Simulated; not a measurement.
Report on TiO2 (rutile): defects, surfaces and added species

All numbers come from an electronic-structure code, plane waves with PAW, the program's default PAW set, cutoff 420 eV, 500 eV for r2SCAN. The structures are at rest with PBE, within the held lattices; other levels are single points on them. Neutral cells; Fermi-Dirac smearing of at most 0.10 eV in the solids, energies taken to zero width. The lattices are those relaxed with PBE, so at other levels the solids can be strained, which adds to the spread. Larger cells are relaxed from a start prepared with the learned potential CHGNet, on a coarser mesh till forces fall under 0.03 eV/Å, which some starts already meet. A dispersion term (D3(BJ), or D4 for r2SCAN) was computed beside these levels and is taken off wherever the name lacks it. The PAW files were made for PBE and serve at the other functionals too. Space groups of crystals are read within 0.01 Å. Nuclei at rest; no vibrational terms. The structures are the rest points that the relaxations reached, not proven lowest. The runs are scalar-relativistic, without spin-orbit coupling. The d electrons get no Hubbard U. Spin states are those reached from the starting moments, not proven ground states. No correction for cell size. For some rows a cell is symmetric and got no random move, so less symmetric positions weren't tried.

V_O is an empty O site, X_Y an X atom on a Y site (V_Ti is vanadium on a Ti site, not a vacancy), X_i an atom off the sites; brackets name the cell and the reservoirs that each value is measured against.

### Configurations in cells of TiO2 (rutile) (eV)

Each row is the first configuration less the second in one cell.

| system | PBE | r2SCAN |
|---|---|---|
| TiO2:2 Al_Ti + V_O (V_O amid 3 Ti; 2.2 Å apart) less TiO2:2 Al_Ti + V_O (V_O amid 3 Ti; 2.3 Å apart) | -0.11 | -0.15 |

r2SCAN differs from PBE by -0.04.

### Defect reactions in TiO2 (rutile) (eV)

Each row is products less reactants, the perfect crystal making up the balance.

```tsv
system	PBE	r2SCAN
[In_Ti] and [Nb_Ti] → [In_Ti + Nb_Ti; 3.0 Å apart]; TiO2: no spin	-1.87	-2.24
[V_O] → [N_O]; N2 (gas); parallel moments	0.54	-0.10
[V_Ti] → [Nb_Ti + V_Ti; 3.0 Å apart] (V = vanadium); Ti (hcp); Nb (bcc); parallel moments; Ti71VO144: parallel moments	0.87	0.63
2 × [In_Ti + Nb_Ti; 3.0 Å apart] → [2 In_Ti + 2 Nb_Ti + V_O; V_O amid 3 Ti; 1.6 Å apart]; O2 (gas); TiO2: no spin	3.33	4.11
```

With PBE the lowest row is [In_Ti] and [Nb_Ti] → [In_Ti + Nb_Ti; 3.0 Å apart]; TiO2: no spin (-1.87) and the highest 2 × [In_Ti + Nb_Ti; 3.0 Å apart] → [2 In_Ti + 2 Nb_Ti + V_O; V_O amid 3 Ti; 1.6 Å apart]; O2 (gas); TiO2: no spin (3.33). r2SCAN differs from PBE by -0.12 on average (median -0.31, four rows), most for 2 × [In_Ti + Nb_Ti; 3.0 Å apart] → [2 In_Ti + 2 Nb_Ti + V_O; V_O amid 3 Ti; 1.6 Å apart]; O2 (gas); TiO2: no spin (0.78), and keeps the order of all rows that lie clearly apart; the sign changes for [V_O] → [N_O]; N2 (gas); parallel moments.

### Species added to surfaces of TiO2 (rutile) (eV)

Each row is the slab with the species less the slab without it and the free species; negative binds.

```
system                                                                                                  PBE  r2SCAN
----------------------------------------------------------------------------------------------------  -----  ------
F + H on TiO2(110), 39 Å² cell of 2 atoms a plane, bound to 1 O; 1 Ti, above the top plane (from HF)  -1.96   -2.14
```

r2SCAN differs from PBE by -0.18.
